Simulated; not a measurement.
## Ligand and proton exchange on SiO2 surfaces

Thin periodic slabs, each step in the surface cell of its own model. All values below come from PBE-D3(BJ) (plane waves to 420 eV, PAW). Each barrier is the saddle point's height over the relaxed start (climbing-image NEB, finished by a saddle search where needed); no vibrational corrections are included. Cells are small and meshes coarse, so shifts of a tenth of an eV or more with better settings are possible. Spin is allowed only where an open shell was expected (on metallic slabs mostly not); no spin-orbit coupling or Hubbard U; saddle order checked only for the three TMG steps, by the vibrations of a few atoms (one imaginary mode each); each end was relaxed from one prepared geometry.

```json
[
 {"step": "beta-cristobalite SiO2(100) with geminal silanols: the surface fragment of TMG exchanges a second ligand with a neighbouring O-H group, starting from the surface left by an earlier step (TMG exchanges a ligand with a surface O-H group and alkane forms), after CH4 has left", "reaction energy (eV)": "-0.34", "barrier (eV)": "0.93"},
 {"step": "beta-cristobalite SiO2(100) with geminal silanols: HF replaces an OH group, which becomes water", "reaction energy (eV)": "-0.21", "barrier (eV)": "1.09"},
 {"step": "beta-cristobalite SiO2(100) with geminal silanols: H2O attacks the fragment of BCl3 (twice exchanged) and HCl forms, starting from the surface left by an earlier step (the surface fragment of BCl3 exchanges a second ligand with a neighbouring O-H group), after HCl has left", "reaction energy (eV)": "-0.54", "barrier (eV)": "0.27"},
 {"step": "beta-cristobalite SiO2(111) with single silanols: TMG exchanges a ligand with a surface O-H group and alkane forms", "reaction energy (eV)": "-0.77", "barrier (eV)": "0.68"},
 {"step": "beta-cristobalite SiO2(111) with single silanols: H2O attacks the fragment of TMG (once exchanged) and alkane forms, starting from the surface left by an earlier step (TMG exchanges a ligand with a surface O-H group and alkane forms), after CH4 has left", "reaction energy (eV)": "-0.15", "barrier (eV)": "?"}
]
```

Q: Fit a straight line of barrier against reaction energy to the complete rows, predict the missing barrier, and say how far such a line can be trusted here.

A: Means: reaction energy -0.465, barrier 0.743 eV. Sum of products of deviations 0.167, sum of squared deviations of the reaction energy 0.179, so slope = 0.93 and intercept = 1.17 eV; the rows scatter about the line by 0.24 eV (root mean square). Prediction: 0.93 x (-0.15) + 1.17 = 1.03 eV. The computed barrier is 1.14 eV, a miss of 0.11 eV, within the scatter of the fit. The scatter is nearly as large as the spread of the barriers (0.31 eV), so the reaction energy explains little in this set.

Here TMG is trimethylgallium. The cristobalite slab is an idealised model of a hydroxylated silica surface, not a relaxed bulk phase.
